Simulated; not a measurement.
**Response to strain in KMgF3**

Base system: KMgF₃ in the cubic perovskite structure (space group Pm-3m, No. 221).

```
CELL_PARAMETERS angstrom
      3.99133     0.00000     0.00000
      0.00000     3.99133     0.00000
      0.00000     0.00000     3.99133
ATOMIC_POSITIONS crystal
  K  0.00000 0.00000 0.00000
  Mg 0.50000 0.50000 0.50000
  F  0.50000 0.00000 0.50000
  F  0.00000 0.50000 0.50000
  F  0.50000 0.50000 0.00000
```

Cartesian axes are those of the cell as printed.

Strains are applied to the cell and any free atomic positions relax.

Level of theory: PBEsol (PAW, spin-orbit coupling left out).

```csv
uniaxial strain ε_zz (%),band gap (eV)
-3,7.33
-2.4,7.29
-1.8,7.24
-1.2,?
-0.6,7.16
0,7.12
```

Problem. Fit E_g = E₀ + Dε (ε in %) to the rows shown and predict the withheld row.

Solution. Least squares on the printed values gives E₀ = 7.12 eV, D = -70.3 meV per % of strain (largest residual 0.00 eV); this predicts 7.20 eV, and the run gives 7.20 eV, in agreement.

No phonon test of stability was made.
